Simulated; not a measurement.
MgB4 (Pnma, No. 62), treated with r²SCAN+rVV10 (PAW).

Numerical settings: plane-wave cutoff 560 eV, 8×6×6 k mesh (along the axes of the cell as run), Fermi–Dirac smearing 0.01 eV, scalar-relativistic PAW data made under PBE.

Cell (relaxed at this level):

Space group Pnma (No. 62); a = 5.4729 Å, b = 4.3776 Å, c = 7.3947 Å, α = 90.00°, β = 90.00°, γ = 90.00°

| atom | site | symmetry | x | y | z |
|---|---|---|---|---|---|
| Mg | 4c | .m. | 0.0438 | 0.2500 | 0.3613 |
| B | 4c | .m. | 0.2209 | 0.2500 | 0.6523 |
| B | 4c | .m. | 0.0522 | 0.2500 | 0.8522 |
| B | 8d | 1 | 0.1333 | 0.0581 | 0.0627 |

Q: Give the computed smallest direct gap on the k points sampled, pressure derivative B′ of the bulk modulus, bulk modulus B0, band gap and Γ–Γ gap.

A: 
- smallest direct gap on the k points sampled = 0.87 eV
- pressure derivative B′ of the bulk modulus = 3.4
- bulk modulus B0 = 163 GPa
- band gap = 0.44 eV (indirect)
- Γ–Γ gap = 0.90 eV

Note: the bulk modulus comes from volumes at which shape and atoms were relaxed.

The computed numbers hold no vibrational or temperature effects.

The program is a code for electronic structure.
